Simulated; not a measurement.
Take TaSi$_{2}$ (space group P6_222, No. 180) as the base.

```yaml
crystal:
  lattice:
    - [4.80299, 0.00000, 0.00000]
    - [-2.40149, 4.15951, 0.00000]
    - [0.00000, 0.00000, 6.60342]
  atoms:
    - { symbol: Ta, position: [0.50000, 0.00000, 0.00000] }
    - { symbol: Ta, position: [0.50000, 0.50000, 0.33333] }
    - { symbol: Ta, position: [0.00000, 0.50000, 0.66667] }
    - { symbol: Si, position: [0.15903, 0.31806, 0.00000] }
    - { symbol: Si, position: [0.84097, 0.15903, 0.33333] }
    - { symbol: Si, position: [0.68194, 0.84097, 0.66667] }
    - { symbol: Si, position: [0.84097, 0.68194, 0.00000] }
    - { symbol: Si, position: [0.15903, 0.84097, 0.33333] }
    - { symbol: Si, position: [0.31806, 0.15903, 0.66667] }
```

Cartesian axes are those of the cell as printed.

All numbers come from PBE (plane waves to 420 eV, PAW, spin-orbit coupling left out).

Strains are applied to the cell and any free atomic positions relax.

One change was made to it. Results:

The pressure (mean of the normal stresses, compression positive) goes from zero to -5.8 GPa; the shortest interatomic distance rises by 0.0624 Å, from 2.568 Å to 2.631 Å; the energy grows by 19 meV/atom.

Q: Which of these changes matches the shifts?
A) isotropic strain +4.72 %
B) strain tensor (xx, yy, zz, yz, xz, xy) = (−0.10, −0.01, +0.48, +0.75, −0.38, −0.64) %
C) strain tensor (xx, yy, zz, yz, xz, xy) = (−0.53, +0.10, +0.21, −1.01, −0.84, +1.24) %
D) uniaxial strain ε_zz = +3.12 %

A: D, uniaxial strain ε_zz = +3.12 %. For comparison, the energy relative to the base in the other runs: isotropic strain +4.72 % gives +146 meV/atom; strain tensor (xx, yy, zz, yz, xz, xy) = (−0.53, +0.10, +0.21, −1.01, −0.84, +1.24) % gives +8.6 meV/atom; strain tensor (xx, yy, zz, yz, xz, xy) = (−0.10, −0.01, +0.48, +0.75, −0.38, −0.64) % gives +3.2 meV/atom.

Without a gap, meshes like the base's 11×11×7 leave anisotropic stresses uncertain by several tenths of a GPa, and small strain energies with them. No phonon test of stability was made. The final runs are not spin-polarised. An odd electron count without spin: TaSi2.

The program is a first-principles code.
